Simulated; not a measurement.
Results of LDA (PAW) for rutile NiF₂.

Numerical settings: plane-wave cutoff 520 eV, 8×8×12 k mesh (along the axes of the cell as run), Fermi–Dirac smearing 0.01 eV, spin-polarised with parallel moments, scalar-relativistic PAW data made under PBE.

Computed at the level's own relaxed cell.

Question: Give the computed band gap, volume per atom and lattice constant a.

Answer: 
- band gap: 0.09 eV (direct)
- volume per atom: 10.38 Å³/atom
- lattice constant a: 4.532 Å

Note: the magnetic order was assumed, not searched for or taken from measurement; the volume lies 7 % below that of the published cell; without U or exact exchange, gaps and moments of open d shells tend to come out too small; the bulk modulus comes from volumes at which shape and atoms were relaxed.

Computed values are for the static lattice.
